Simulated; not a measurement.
Phonon-limited resistivity of YZn (Pm-3m) against temperature in μΩ·cm, PBEsol, DFPT electron-phonon coupling, linearised Boltzmann equation, harmonic crystal at a fixed cell.

| T | ρ |
|---|---|
| 50 K | 5.4 |
| 77 K | 12.6 |
| 100 K | ? |
| 150 K | ? |
| 200 K | 45 |
| 250 K | ? |
| 273 K | 61 |
| 300 K | 67 |
| 350 K | 77 |
| 400 K | 87 |

Fill in the missing entries.


- 100 K, ρ: 19.1
- 150 K, ρ: 33
- 250 K, ρ: 56

A metal at this level (no band gap). Only scattering by harmonic phonons is included (no impurities, grain boundaries, electron-electron scattering or thermal expansion). Spin-orbit coupling is left out. Values near or above 100 μΩ·cm, or paths under about 2 nm, lie near resistivity saturation, where the Boltzmann equation overshoots. The squared frequency of the phonon mode least converged on the k mesh is uncertain by roughly a tenth. Halving the electron mesh (24x24x24) moves the resistivity by up to 4 %. Smearing 0.20 eV; phonons on a 4x4x4 q mesh, which this run doesn't test and which matters most at low temperature.

Formula and space group known from diffraction (Crystallography Open Database), not checked to be the room-temperature form: YZn (Pm-3m).
